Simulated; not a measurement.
## What tensor shear ε_xy = +0.79 % does to KNbO3

Start from KNbO₃ in the cubic perovskite structure (space group Pm-3m, No. 221; a = 3.987 Å). Axes: x, y, z lie along the cube axes.

Perturbation: tensor shear ε_xy = +0.79 % (engineering shear γ = 0.0158), atoms relaxed at fixed cell.

Computed with PBEsol (plane waves to 420 eV, PAW, without spin-orbit coupling), earlier PAW set. Γ-centred 8×8×8 mesh, Fermi–Dirac width 0.05 eV.

- Volume per atom: 12.67 Å³ (base 12.67 Å³)
- Space group: Cmmm (No. 65) (base Pm-3m (No. 221))
- Shortest interatomic distance: 199.3 pm (base 199.3 pm)
- Energy relative to the base (free energy F): +0.9 meV/atom
- Pressure (mean of the normal stresses, compression positive): 0.01 GPa (base 0.00 GPa)
- Band gap: 1.51 eV (base 1.53 eV)
- Gap character: indirect, T → Γ
- Smallest direct gap: 2.13 eV (base 2.18 eV)
- Stress (xx, yy, zz, yz, xz, xy; compression positive): (0.01, 0.01, 0.00, 0.00, 0.00, -1.49) GPa

Final structure:

```
CELL_PARAMETERS angstrom
      3.98670     0.03149     0.00000
      0.03149     3.98670     0.00000
      0.00000     0.00000     3.98670
ATOMIC_POSITIONS crystal
  K  0.00000 0.00000 0.00000
  Nb 0.50000 0.50000 0.50000
  O  0.00000 0.50000 0.50000
  O  0.50000 0.50000 0.00000
  O  0.50000 0.00000 0.50000
```

The cells carry an imposed strain or load. No phonon test of stability was made. Many cubic perovskites are stable only at high temperature; tilts and polar distortions were not tested. This is not the structure that KNbO3 has at room temperature and ambient pressure. Labels are those of the standard path for the cell's own space group.

The program is an electronic-structure code.
